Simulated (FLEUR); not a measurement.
## Short convergence ladders for Yb (Fm-3m, 1 atom in the cell)

```
Yb
1.0
    0.00000     2.75370     2.75370
    2.75370     0.00000     2.75370
    2.75370     2.75370     0.00000
Yb
1
Direct
  0.00000   0.00000   0.00000
```

Base method: FLEUR with PBE, all-electron FLAPW (FLEUR), scalar-relativistic valence.

Base settings: Kmax = 3.8 1/bohr; GmaxXC = 11.4 1/bohr; xcFunctional = pbe; jspins = 1; l_soc = F; mode = hist; fermiSmearingEnergy = 0.00367493 Htr; mesh (inpgen div1-3) = 6 6 6; inpgen gamma flag = true; Gmax = 11.4 1/bohr.

**The k-point mesh**

Moved along: kpt_gamma.

The second cell is the first with its lattice scaled by 0.98.

Only quantities that move along the ladder and can be compared are tabulated.

| kpt_div | free energy less the last step's (meV/atom) | energy of the compressed cell less the first (meV/atom) |
|---|---|---|
| 2 2 2 | -53.34 | -100.63 |
| 4 4 4 | -33.80 | -26.98 |
| 6 6 6 | 14.34 | -27.63 |
| 7 7 7 | -1.54 | -28.18 |
| 9 9 9 | 0.91 | -27.92 |
| 11 11 11 | -0.29 | -27.92 |
| 20 20 20 | 0.00 | -28.15 |

Coarsest kpt_div that holds the free energy within 5 meV/atom of the last step, with all finer ones: 7 7 7; the step before is off by 14 meV/atom.

Coarsest kpt_div that holds the energy of the compressed cell less the first within 2 meV/atom of the last step, with all finer ones: 4 4 4; the step before is off by 72 meV/atom.

The energy difference between the two cells stays within 1 meV/atom of the last step's from 6 6 6 on, the total only from 9 9 9 on: much of the error is common to both cells and cancels.

**The k-point mesh at a smearing width of 0.05 eV**

In this ladder: fermiSmearingEnergy = 0.00183747 Htr. Moved along: kpt_gamma.

The second cell is the first with its lattice scaled by 0.98.

Only quantities that move along the ladder and can be compared are tabulated.

| kpt_div | free energy less the last step's (meV/atom) | energy of the compressed cell less the first (meV/atom) |
|---|---|---|
| 6 6 6 | 19.07 | -29.30 |
| 9 9 9 | 0.71 | -29.78 |
| 14 14 14 | 0.26 | -29.79 |
| 20 20 20 | 0.14 | -30.00 |
| 24 24 24 | 0.00 | -29.88 |

Coarsest kpt_div that holds the free energy within 1 meV/atom of the last step, with all finer ones: 9 9 9; the step before is off by 19 meV/atom.

Coarsest kpt_div that holds the energy of the compressed cell less the first within 0.5 meV/atom of the last step, with all finer ones: 9 9 9; the step before is off by 0.58 meV/atom.

The energy difference between the two cells stays within 1 meV/atom of the last step's from 6 6 6 on, the total only from 9 9 9 on: much of the error is common to both cells and cancels.

**The mesh under tetrahedron occupations**

In this ladder: mode = tetra; fermiSmearingEnergy = 0.0001 Htr.

Only quantities that move along the ladder and can be compared are tabulated.

```csv
kpt_div,free energy less the last step's (meV/atom)
4 4 4,-30.71
7 7 7,4.41
10 10 10,2.32
16 16 16,-0.21
24 24 24,0.00
```

Coarsest kpt_div that holds the free energy within 1 meV/atom of the last step, with all finer ones: 16 16 16; the step before is off by 2.3 meV/atom.

On the base run: the starting cell has typed, rounded lattice constants, without a prior relaxation at this level. Its lattice was rescaled by up to half a per cent. Spin polarisation is off. Values depend on the basis (sphere radii, cutoffs, local orbitals), which need not be converged.

Left out of this page: 1 run of the series failed or unconverged.
